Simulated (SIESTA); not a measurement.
## A short convergence ladder for BP (F-43m, 2 atoms in the cell)

```xyz
2
Lattice="0.0000 2.2814 2.2814 2.2814 0.0000 2.2814 2.2814 2.2814 0.0000" Properties=species:S:1:pos:R:3 pbc="T T T"
B      0.0000     0.0000     0.0000
P      1.1407     1.1407     1.1407
```

Base method: GGA PBE, numerical atomic orbitals DZP, PseudoDojo PBE standard norm-conserving potentials (rewritten from UPF to PSML) run with SIESTA.

Base settings: XC.functional = GGA; XC.authors = PBE; potentials = PseudoDojo PBE standard; PAO.BasisSize = DZP; PAO.EnergyShift = 0.01 Ry; MeshCutoff = 350 Ry; kgrid.MonkhorstPack = 6 6 6; OccupationFunction = FD; ElectronicTemperature = 0.05 eV; MaxSCFIterations = 150.

Core times come from one kind of shared machine, to one figure; runs under 30 s give none.

**The size of the supercell around a displaced atom**

On BP (F-43m, 4 atoms in the cell), and larger cells.

Steps: 2 x 1 x 1 supercell, one P atom moved by 0.02 angstrom along z; 2 x 2 x 1 supercell, one P atom moved by 0.02 angstrom along z; and so on, with the mesh thinned in proportion.

Only quantities that move along the ladder and can be compared are tabulated.

| atoms | largest change of a force by the displacement (eV/Å) | core time / last (rough) |
|---|---|---|
| 4 | 0.4375 | – |
| 8 | 0.4979 | 0.3 |
| 16 | 0.4686 | 0.5 |
| 24 | 0.4636 | 1 |

Smallest size that holds the largest change of a force by the displacement within 0.002 eV/Å: not settled: the last two steps still differ by 0.0050 eV/Å, over half the tolerance, so the ladder does not show it.

On the base run: the starting cell has typed, rounded lattice constants, without a prior relaxation at this level. Its lattice was rescaled by up to half a per cent. Values carry the incompleteness of an atom-centred basis.
